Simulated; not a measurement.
zinc blende ZnS, (110) cell, strained to AlAs (held in plane at the lattice of AlAs): strain +5.25 and +5.21 % in plane, -2.99 % along the normal after relaxing.

```
CELL_PARAMETERS angstrom
      4.05122     0.00000     0.00000
      0.00000     5.72716     0.00000
      0.00000     0.00000     3.73399
ATOMIC_POSITIONS crystal
  Zn 0.00000 0.00475 0.00000
  S  0.50000 0.24525 0.00000
  Zn 0.50000 0.50475 0.50000
  S  0.00000 0.74525 0.50000
```

Methods: PBE (plane waves to 420 eV, PAW); r2SCAN (plane waves to 500 eV, PAW); PBE with spin-orbit coupling (plane waves to 420 eV, PAW); HSE06 (plane waves to 420 eV, PAW); HSE06 with spin-orbit coupling (plane waves to 420 eV, PAW). Geometries and values that name no level are of the first. Values not marked SOC have no spin–orbit coupling; PBE gaps are too small against experiment. Its k-point mesh 8×6×8, Fermi–Dirac width 0.01 eV. HSE06 ran on meshes of its own (5×4×5, 4×3×5); its edges and gaps are taken over the mesh and over extra points off it, mostly where PBE has its edges.

All levels ran on one geometry.

```csv
level,mesh,gap (eV),valence edge over the mean potential (eV),conduction edge (eV)
PBE,8×6×8,1.39,1.81,3.19
r2SCAN,8×6×8,1.90,1.54,3.43
HSE06,5×4×5,2.54,1.11,3.65
PBE+SOC,8×6×8,1.38,1.81,3.19
HSE06+SOC,4×3×5,2.54,1.12,3.65
```
